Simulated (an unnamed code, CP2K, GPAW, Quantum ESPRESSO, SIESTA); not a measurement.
# HgSe (F-43m, 2 atoms in the cell) computed with different codes at matched settings

Self-consistent single point.

```xyz
2
Lattice="0.0000 2.9911 2.9911 2.9911 0.0000 2.9911 2.9911 2.9911 0.0000" Properties=species:S:1:pos:R:3 pbc="T T T"
Hg     0.0000     0.0000     0.0000
Se     1.4955     1.4955     1.4955
```

All programs got the same cell, k-point mesh and kind of occupations (in the unnamed code's words: kpoints.mp_grid.grid = 8 8 8; scf.occupations.method = fermi_dirac; scf.occupations.width = 0.02 eV); potentials, basis and cutoffs are each program's usual ones.

| code | model | pressure (GPa) | k-points | cutoff |
|---|---|---|---|---|
| CP2K | PBE, GPW, DZVP-MOLOPT-SR-GTH basis, GTH-PBE potentials (GTH_POTENTIALS) | 9.07 | 260 | grid 500 Ry |
| GPAW | PBE, GPAW PAW datasets PBE (gpaw-data 1.0.1) | 8.63 | 29 | 600 eV |
| Quantum ESPRESSO | PBE, GBRV 1.5 ultrasoft (PBE) pseudopotentials | 8.40 | 29 | 40 Ry |
| unnamed code | PBE, default PAW files | 8.14 | 29 | default |
| SIESTA | GGA PBE, numerical atomic orbitals DZP, PseudoDojo PBE standard norm-conserving potentials (rewritten from UPF to PSML) | 9.76 | 296 | grid 400 Ry |

No clean gap comes from CP2K, GPAW, Quantum ESPRESSO, the unnamed code and SIESTA: levels at the Fermi energy touch, overlap or are partly filled at this smearing.

The spread over the programs that give each value: pressure within 1.62 GPa.

The starting cell has typed, rounded lattice constants, without a prior relaxation at this level. Its lattice was rescaled by a random factor within 2.5 % of one. On the unnamed code's run: Spin-orbit coupling is off. In the base run, with a pressure of about 8 GPa the cell is away from its equilibrium volume at this level. The run gives no clean gap (levels at the Fermi energy touch, overlap or are partly filled at this smearing), which alone does not show that the compound is a metal.

Problem. Why do the programs differ, and what cannot be compared?

Solution. Differences of this kind can come from the potentials, where these differ, and from what each basis and cutoff leave unconverged. The valence holds different numbers of electrons (CP2K 18, GPAW 24, Quantum ESPRESSO 18, the unnamed code 36, SIESTA 36). The zero of total energies and Fermi levels follows the potentials and each program's conventions, so they are not compared here. CP2K and SIESTA use small atom-centred bases, whose incompleteness enters pressures, forces and empty levels differently from a plane-wave cutoff. The unnamed code's pressure is given at a fixed set of plane waves, as the other plane-wave codes print theirs; with its correction for the finite basis it is 8.18 GPa. The programs reduce the same mesh by symmetry to different extents, which changes the work and not the result. In the pressure, SIESTA (by 1.36) lies more than 1 GPa from the median of the plane-wave programs.

Left out of this page: ABINIT (with a known weakness of the program); Elk and FLEUR (not drawn, or without a comparable value).

Keys are those of the unnamed code.
